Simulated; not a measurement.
Surface energy of the (211) surface of tetragonal MoSi2 in its 1x1 cell (cut with top plane Si, bottom plane Si), outermost plane spacing 0.47 Å in the ideal cut, worked from total energies, which count from the potentials' own zero.

The numbers are results of PBE (plane waves to 420 eV, PAW), not measurements.

Slab: 24 atoms, Mo8Si16, 10.9 Å thick at the start; k 9x6x1, smearing 0.1 eV, dipole-corrected; all atoms relaxed; start symmetry kept, larger cells not searched; no spin, no spin-orbit, no U.

```
quantity                                                value
---------------------------------------------  --------------
slab, Mo8Si16                                  -49824.8385 eV
bulk cell, MoSi2, on the slab's in-plane mesh   -6229.1246 eV
area of one face                                    28.785 Å²
```

Task: What surface energy follows, as the mean over the slab's two faces?

Result: the slab holds N = 8 bulk cells, so E(slab) − N·E(bulk) = 8.158 eV. Divided by 2A = 57.57 Å² this is 141.7 meV/Å², and with 1 eV/Å² = 16.02 J/m², γ = 2.27 J/m².
